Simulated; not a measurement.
Al (fcc), Σ3 (112) [1-10] symmetric tilt. One Na atom replaces one Al atom in a bicrystal of 24 atoms (one solute to 20 Å² of one boundary, a high coverage); atoms relaxed, cell held. Energies count from the site farthest from both boundaries, which lies only 5.0 Å away; negative means that the solute is drawn to the site. The cell is neutral. k-points: Γ-centred 5×11×2 mesh; occupations: Fermi-Dirac, 0.10 eV; spin polarisation not allowed. No spin-orbit coupling.

Sites tried, by distance from the nearest boundary plane (Å): 0.11, 0.98, 1.08, 1.52.

**Question.** Does Na segregate by PBE run with an electronic-structure code, and with what energy at each site?

**Answer.** 0.11 Å: 0.03 eV; 0.98 Å: -0.06 eV; 1.08 Å: -0.24 eV; 1.52 Å: -0.19 eV. The most favoured site tried binds it by 0.24 eV.
